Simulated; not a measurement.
## Hypothetical zinc blende LiF, response to strain

Take LiF in the zinc blende structure (space group F-43m, No. 216; a = 4.3642 Å; a hypothetical phase, not in the database extracts checked) as the base. Axes: x, y, z lie along the cube axes.

Strains are applied to the cell and any free atomic positions relax; under biaxial strain the out-of-plane vector relaxes too; under stress the whole cell relaxes.

Levels (PAW): PBE (420 eV, without spin-orbit coupling); r2SCAN (500 eV, no spin-orbit coupling).

The base cell above is that of PBE; each level relaxes its own structures.

| case | shift of the gap caused by the change, PBE | shift of the gap caused by the change, r2SCAN |
|---|---|---|
| biaxial strain −1.62 %, plane normal [001], relaxed out of plane | +0.04 eV | (withheld) |
| biaxial strain −4.19 %, plane normal [111], relaxed out of plane | +0.21 eV | +0.21 eV |
| biaxial strain −4.18 %, plane normal [111], relaxed out of plane | +0.21 eV | +0.21 eV |
| isotropic strain +4.70 % | -0.68 eV | -0.74 eV |
| isotropic strain +4.89 % | -0.70 eV | -0.77 eV |
| uniaxial strain ε_yy = +0.62 % | -0.04 eV | (withheld) |
| uniaxial strain ε_yy = +0.93 % | -0.05 eV | (withheld) |
| uniaxial strain ε_zz = +1.62 % | -0.09 eV | (withheld) |
| strain tensor (xx, yy, zz, yz, xz, xy) = (+0.81, −0.31, +1.80, +0.93, −0.60, +0.75) % | -0.17 eV | -0.19 eV |
| tensor shear ε_xz = +1.41 % | -0.05 eV | -0.06 eV |
| uniaxial stress, 3 GPa tension along x | -0.17 eV | -0.17 eV |

Problem. What belongs in the blanks?

Solution. 
- biaxial strain −1.62 %, plane normal [001], relaxed out of plane, shift of the gap caused by the change, r2SCAN: +0.03 eV
- uniaxial strain ε_yy = +0.62 %, shift of the gap caused by the change, r2SCAN: -0.04 eV
- uniaxial strain ε_yy = +0.93 %, shift of the gap caused by the change, r2SCAN: -0.06 eV
- uniaxial strain ε_zz = +1.62 %, shift of the gap caused by the change, r2SCAN: -0.10 eV

The two levels differ by at most about 0.07 eV. Near ties aside, they put the cases in the same order.

Beyond what the load breaks, stability against distortions was not tested.
